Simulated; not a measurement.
# FeS2, pressure series

Start from FeS$_{2}$ (space group Pa-3, No. 205; a = 5.4040 Å; non-magnetic).

Cell and atoms are relaxed at each pressure.

Level of theory: r2SCAN/PAW, no SOC, earlier PAW set.

Notes on the quantities. band gap: an upper bound: an edge found on the path is not a true extremum; the base alone.

```tsv
variant	band gap	volume per atom
base	0.93 eV	13.15 Å³
pressure 4.5 GPa	0.87 eV	12.80 Å³
pressure 9 GPa	0.83 eV	12.50 Å³
pressure 15 GPa	0.77 eV	12.15 Å³
pressure 22.5 GPa	0.72 eV	11.77 Å³
pressure 30 GPa	0.67 eV	11.45 Å³
```

Load acts through the strain it causes; cell and atoms are relaxed under it. Stability against distortions was not tested. No other phases were tried under pressure. Seeded moments were not kept for the base. All final runs are without spin polarisation.
